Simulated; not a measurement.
CdO with two functionals, 4 layers

Base system: CdO in the rock salt structure (space group Fm-3m, No. 225; a = 4.7683 Å). Axes: x, y, z lie along the cube axes.

(Cell as relaxed with PBE.)

Levels (PAW, earlier PAW set): PBE (420 eV, no spin-orbit coupling); r2SCAN (500 eV, spin-orbit coupling left out).

Each level relaxes its own structure.

```
base                      PBE    r2SCAN
-------------------  --------  --------
volume per atom      13.55 Å³  13.05 Å³
lattice parameter a   4.768 Å   4.708 Å
```

Modification: a free-standing slab of 4 layers (8 atoms, 2 a layer) is cut normal to the z axis, with 15 Å of vacuum and the in-plane cell held at bulk.

| quantity | PBE | r2SCAN |
|---|---|---|
| excess energy per area of both faces (slab less bulk energy over the cell's area: twice a surface energy) (uncertain by up to 0.1 J/m²) | 1.1 J/m² | 1.5 J/m² |
| shortest interatomic distance | 2.369 Å | 2.340 Å |

PBE's excess energy per area of both faces lies 0.4 J/m² below r2SCAN's; PBE's shortest interatomic distance lies 0.029 Å above r2SCAN's (1.3 %). Neither level is exact; r2SCAN is the comparison here, not a measurement.

Slab and bulk use different k-meshes, which limits the precision of the excess energy. No phonon test of stability was made. The final runs are not spin-polarised.
